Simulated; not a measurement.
## Effect of 6 layers on GaN

Consider GaN in the zinc blende structure (space group F-43m, No. 216; a = 4.549 Å). Axes: x, y, z lie along the cube axes.

Now apply this change: a free-standing slab of 6 layers (12 atoms, 2 a layer) is cut normal to [110], with 15 Å of vacuum and the in-plane cell held at bulk.

The values are results of DFT with PBE, PAW potentials and a 420 eV plane-wave cutoff, without spin-orbit coupling, not measurements. k-mesh 10×7×1 (Γ-centred); smearing 0.05 eV (Fermi–Dirac), for the changed cell.

```tsv
quantity	base	changed	shift
layer's space group (with vacuum)	–	Pmn2_1 (No. 31)	–
shortest interatomic distance	1.970 Å	1.863 Å	-0.107 Å
band gap	1.54 eV	1.46 eV	-0.08 eV
gap character	–	indirect, Γ–Z (40 % along) → Γ	–
smallest direct gap	1.54 eV	1.53 eV	-0.01 eV
excess energy per area of both faces (slab less bulk energy over the cell's area: twice a surface energy)	–	3.40 J/m²	–
thickness between the outermost nuclei	–	8.10 Å	–
change of the spacing d12 from its bulk value of 1.608 Å	–	-7.6 %	–
```

Final structure:

```xyz
12
Lattice="3.2163 0.0000 0.0000 0.0000 4.5485 0.0000 0.0000 0.0000 23.0407" Properties=species:S:1:pos:R:3 pbc="T T T"
N      2.4122     2.2323     7.4682
Ga     0.8041     1.3242     7.7097
N      4.0203     4.4984     9.0946
Ga     2.4122     3.3855     9.0548
N      5.6285     6.7891    10.7097
Ga     4.0203     5.6501    10.7360
N      7.2366     9.0633    12.3310
Ga     5.6285     7.9244    12.3047
N      8.8448    11.3212    13.9461
Ga     7.2366    10.2083    13.9859
N     10.4529    13.6035    15.5725
Ga     8.8448    12.6954    15.3309
```

Cost of the whole job for the changed cell (relaxation, final SCF and bands): about 7 core-minutes (a rough figure).

Slab and bulk use different k-meshes, which limits the precision of the excess energy. Stability against distortions was not tested. This is not the structure that GaN has at room temperature and ambient pressure. k-point labels follow each cell's own Brillouin zone.
